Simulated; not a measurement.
System: AlB2-type TiB2. Method: PBEsol (PAW).

Numerical settings: plane-wave cutoff 520 eV, 24×24×20 k mesh (along the axes of the cell as run), Fermi–Dirac smearing 0.055 eV (set by the program), no spin polarisation, scalar-relativistic PAW data made under PBE.

Computed at the level's own relaxed cell.

```
CELL_PARAMETERS angstrom
      3.01720     0.00000     0.00000
     -1.50860     2.61297     0.00000
      0.00000     0.00000     3.18526
ATOMIC_POSITIONS crystal
  Ti 0.00000 0.00000 0.00000
  B  0.66667 0.33333 0.50000
  B  0.33333 0.66667 0.50000
```

Q: Give the elastic tensor (Voigt notation, GPa, ions relaxed, in the Cartesian axes of the cell as printed).

A: 
```
  677.0    70.7   110.4     0.0     0.0     0.0
   70.7   677.0   110.4     0.0     0.0     0.0
  110.4   110.4   474.9     0.0     0.0     0.0
    0.0     0.0     0.0   276.3     0.0     0.0
    0.0     0.0     0.0     0.0   276.3     0.0
    0.0     0.0     0.0     0.0     0.0   303.2
```

Measured, for comparison: elastic constant C11 660 GPa, elastic constant C12 48 GPa, elastic constant C44 260 GPa, elastic constant C33 432 GPa, elastic constant C13 93 GPa (temperature not stated, no zero-point or thermal correction; as tabulated in Liu et al. (2023), arXiv:2002.00005). Computed (rounded) less measured: elastic constant C11 +3 %, elastic constant C12 +47 %, elastic constant C44 +6 %, elastic constant C33 +10 %. A static lattice is as a rule a little smaller and stiffer than an uncorrected measurement, which can account for part of this.

The computed numbers hold no vibrational or temperature effects.
